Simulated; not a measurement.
Consider the following.

End structure of the (311) surface of diamond in its 1x1 cell, relaxed from an ideal cut (the real face may reconstruct), outermost plane spacing 0.81 Å in the ideal cut, from a spin-polarised start:

```
CELL_PARAMETERS angstrom
      2.52547     0.00000     0.00000
     -1.26273     4.18801     0.00000
      0.00000     0.00000    28.00000
ATOMIC_POSITIONS crystal
  C  0.12292 0.24584 0.30136
  C  0.70717 0.41433 0.31849
  C  0.92576 0.85152 0.32996
  C  0.45421 0.90841 0.36028
  C  0.63652 0.27304 0.37131
  C  0.18250 0.36499 0.39927
  C  0.36334 0.72668 0.40839
  C  0.90925 0.81849 0.43732
  C  0.09085 0.18169 0.44726
  C  0.63631 0.27263 0.47601
  C  0.81818 0.63637 0.48555
  C  0.36363 0.72727 0.51445
  C  0.54550 0.09101 0.52399
  C  0.09097 0.18194 0.55274
  C  0.27257 0.54514 0.56268
  C  0.81848 0.63696 0.59161
  C  0.99932 0.99865 0.60073
  C  0.54530 0.09060 0.62869
  C  0.72761 0.45523 0.63972
  C  0.25606 0.51212 0.67004
  C  0.47465 0.94931 0.68151
  C  0.05890 0.11780 0.69864
```

Slab: 22 atoms, 11.6 Å thick at the start; k 10x6x1, smearing 0.025 eV, dipole-corrected; all atoms relaxed; held to the part of the start's symmetry that mesh and held atoms allow; spin-polarised from one start with parallel moments (other orders not tried), ending with about 2.0 μB a cell; orders that need a larger cell were not tried, no spin-orbit, no U.

Problem. What is the computed highest filled level below the top vacuum level (PBE run with an electronic-structure code)?

Solution. 5.42 eV

Problem. What electron affinity (the ionisation potential less the bulk band gap) does PBE give?

Solution. 1.71 eV

Problem. What is the computed surface energy (mean of both faces) (PBE)?

Solution. 6.54 J/m²

Problem. What ionisation potential (bulk valence edge below the top vacuum level) does PBE give?

Solution. 5.84 eV
